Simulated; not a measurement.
# Alloy series in hypothetical P6_3/mmc SnSe2

The parent structure is SnSe₂ in the 2H-MoS2 type structure (space group P6_3/mmc, No. 194; a = 3.8335 Å, c = 11.5066 Å; a hypothetical phase, not in the database extracts checked; layered, stacked along the Cartesian z axis).

The other end (x = 1) is PbSe$_{2}$ (space group P6_3/mmc, No. 194; a hypothetical phase, not in the database extracts checked): 26.20 Å³/atom, gap zero; this end may not be an ambient phase.

Pb replaces a fraction x of Sn; each row is one arrangement (x, atoms in the cell, starting space group or random), with cell and atoms relaxed from that starting symmetry.

Method: PBE-D3(BJ), PAW, 420 eV (without spin-orbit coupling).

```csv
Pb fraction x,volume per atom (Å³/atom)
0,24.407
"0.25 (Pmm2, 12 atoms)",?
"0.5 (P-6m2, 6 atoms)",25.254
"0.5 (P-3m1, 12 atoms)",25.262
1,26.201
```

Task: Fit V(x) = (1 − x) V(0) + x V(1) − b x(1 − x) with the ends held (b = 0 is Vegard's rule) to the rows shown and predict the withheld row as if it kept the parent's structure.

Result: Least squares on the printed values gives b = 0.18 Å³/atom, against 24.855 Å³/atom from the straight line alone (largest residual 0.004 Å³/atom); this predicts 24.821 Å³/atom, and the run gives 27.205 Å³/atom, 2.384 higher. That cell did not keep the parent's structure: its in-plane sides went from 3.857 and 6.680 Å to 4.253 and 6.811 Å on relaxation, far from the hexagonal ratio. The difference is thus a change of structure, not bowing within one series, and a fit to the undistorted cells cannot foresee it. The other rows kept their hexagonal or trigonal symmetry, which rules out such a distortion, so they may be held in a structure that is unstable too; the rows do not show that this Pb fraction causes the change.

Each cell is one ordered arrangement of few atoms, which overstates ordering effects compared with a random alloy. Spin-orbit coupling, missing from the scalar runs, can matter with Pb. No phonon test of stability was made. All final runs are without spin polarisation. A zero or small gap of Sn3PbSe8 can be the functional's error rather than a property of the material.
